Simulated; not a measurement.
# Effect of uniaxial stress, 2 GPa compression along z on hypothetical CsCl type InP

Consider InP in the CsCl type structure (space group Pm-3m, No. 221; a = 3.449 Å; a hypothetical phase, not in the database extracts checked; relaxed with 0.1 eV smearing). Axes: x, y, z lie along the cube axes.

One thing is altered: uniaxial stress, 2 GPa compression along z, with the cell and atoms free to relax against it.

Calculations: PBE (PAW, scalar-relativistic without spin-orbit coupling). Γ-centred 17×17×17 mesh, Fermi–Dirac width 0.1 eV.

| quantity | base | changed | shift |
|---|---|---|---|
| volume per atom | 20.52 Å³ | 20.49 Å³ | -0.03 Å³ |
| space group | Pm-3m (No. 221) | P4/mmm (No. 123) | – |
| shortest interatomic distance | 2.987 Å | 3.009 Å | +0.022 Å |
| energy relative to the base (free energy F) | 0 meV/atom | +1.5 meV/atom | +1.5 meV/atom |
| band gap | zero | zero | – |
| strain response (xx, yy, zz) | – | (+6.56, +6.56, −12.07) % | – |

The strain is far too large for a linear elastic response, so no elastic constant should be read from it: the energy changes very little along this tetragonal distortion. The base was relaxed in its cubic symmetry, and whether it is stable against the distortion without load was not tested. Stability under load was not tested beyond the relaxation. All final runs are without spin polarisation.
